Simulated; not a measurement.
Worked example: zone-centre phonon calculation of Mg₂Sn (P6_3/mmc, 6 atoms in the cell).

Method: LDA (PW92), PAW files made with PBE (plane waves).

```yaml
crystal:
  lattice:
    - [5.05842, 0.00000, 0.00000]
    - [-2.52921, 4.38072, 0.00000]
    - [0.00000, 0.00000, 6.27391]
  atoms:
    - { symbol: Mg, position: [0.00000, 0.00000, 0.00000] }
    - { symbol: Mg, position: [0.00000, 0.00000, 0.50000] }
    - { symbol: Mg, position: [0.66667, 0.33333, 0.25000] }
    - { symbol: Mg, position: [0.33333, 0.66667, 0.75000] }
    - { symbol: Sn, position: [0.66667, 0.33333, 0.75000] }
    - { symbol: Sn, position: [0.33333, 0.66667, 0.25000] }
```

Reference input (self-consistent single point, DFT, PBEsol, plane waves, PAW files made with PBE): basis.ecutwfc = 420 eV; kpoints.mp_grid.grid = 5 5 4; hamiltonian.xc = pbesol; hamiltonian.pseudopotentials = {kind: paw} (the program's default PAW files); scf.occupations.method = gaussian; scf.occupations.width = 0.1 eV. This run's input differs from it in these lines:

Input:
```diff
@@ -17,3 +17,3 @@
 hamiltonian:
-  xc: pbesol
+  xc: lda
   pseudopotentials: { paw: { folder: ./paw }, kind: paw }
@@ -21,6 +21,4 @@
   occupations: { method: gaussian, width: 0.1 }
-output:
-  forces: true
-  eigenvalues: true
-  stress: true
+phonons:
+  method: dfpt
```

The program printed (abridged):

```
SCF iter   1: F=—  HF=-19366.806250 eV  |F-HF|=—  |Δ(HF+E_count)|=         —  Δρ=2.62e-2  dr2=1.03e0  ethr=3.10e-3  ⟨swp⟩=8.5  Hψ=6168  notcnv=0
all-band conjugate gradients solve this SCF's bands
preconditioner: auto → Kerker (q_TF=auto, 2.422 Å⁻¹)
SCF iter   2: F=—  HF=-19366.492753 eV  |F-HF|=—  |Δ(HF+E_count)|=   3.13e-1  Δρ=1.35e-2  dr2=2.59e-1  ethr=1.52e-3  ⟨swp⟩=2.2  Hψ=2392  notcnv=0  defer=57
   [... lines left out ...]
SCF iter   8: F=—  HF=-19366.433224 eV  |F-HF|=—  |Δ(HF+E_count)|=   4.37e-8  Δρ=2.40e-6  dr2=1.45e-8  ethr=4.46e-10  ⟨swp⟩=2.0  Hψ=1546  notcnv=0  defer=57
SCF iter   9: F=—  HF=-19366.433224 eV  |F-HF|=—  |Δ(HF+E_count)|=   2.68e-9  Δρ=3.54e-7  dr2=2.09e-10  ethr=2.13e-11  ⟨swp⟩=2.0  Hψ=1570  notcnv=0  defer=57
SCF iter  10: F=—  HF=-19366.433224 eV  |F-HF|=—  |Δ(HF+E_count)|=  5.09e-11  Δρ=1.30e-7  dr2=3.60e-11  ethr=1.00e-12  ⟨swp⟩=2.0  Hψ=2400  notcnv=0  defer=57
SCF iter  11: F=-19366.433224 eV  HF=-19366.433224 eV  |F-HF|=7.28e-12  |Δ(HF+E_count)|=  7.28e-12  Δρ=3.95e-8  dr2=3.06e-12  ethr=1.00e-12  ⟨swp⟩=12.5  Hψ=7067  notcnv=0
SCF 1 converged in 11 iterations: F = -19366.433224 eV  dr2 = 3.06e-12
DFPT response loops at Γ: preconditioner auto → Kerker (q_TF=auto, 2.422 Å⁻¹) (partly filled bands, converged f_vac=0.000) …
Free energy (F): -19366.433224 eV
Internal energy: -19366.417650 eV  (E = F + TS)
E sigma→0 (E₀):  -19366.425437 eV
Entropy (-TS):   -0.015574 eV (-2.596 meV/atom)
Fermi energy:    8.014747 eV
--- Phonons (Γ-DFPT): 6 representative perturbations + reference, on 33 of 100 k-points (Σ response iterations 18) ---
  k mesh reduced under 2 symmetry operations, with k and −k counted as one. Each operation leaves every solved perturbation unchanged …
  ASR residual: 6.358e-5 → 0.000e0 eV/Å²; symmetrization residual: 1.206e-5 eV/Å²
  ASR residual per site (eV/Å²): 2.84e-5 2.84e-5 1.18e-5 1.18e-5 6.36e-5 6.36e-5
  Γ frequencies (cm⁻¹): 0.00 0.00 0.00 43.97 64.99 64.99 91.97 99.03 99.03 113.23 113.23 139.89 157.36 201.79 201.79 207.31 207.31 226.15
  non-analytic LO–TO correction: not included (Born effective charges unavailable; polar crystals: no LO–TO splitting at Γ)
```

The run converged in 11 iterations. 

Summary of the result:
```
Item                                                                                                                             Value
--------------------------------------------------------  ----------------------------------------------------------------------------
Free energy E − TS (on the zero of these files)                                                                         -19366.4332 eV
Fermi level (on the code's own zero)                                                                                           8.01 eV
Zone-centre frequencies (cm⁻¹; negative means imaginary)  0, 0, 0, 44, 65, 65, 92, 99, 99, 113, 113, 140, 157, 202, 202, 207, 207, 226
```

This hexagonal cell is not the ambient phase of Mg₂Sn, which is cubic (antifluorite), so the frequencies are not those of the ordinary material. The cell comes from a database of computed structures, without a prior relaxation at this level.

Cost on one core of a shared machine: roughly 50 s.
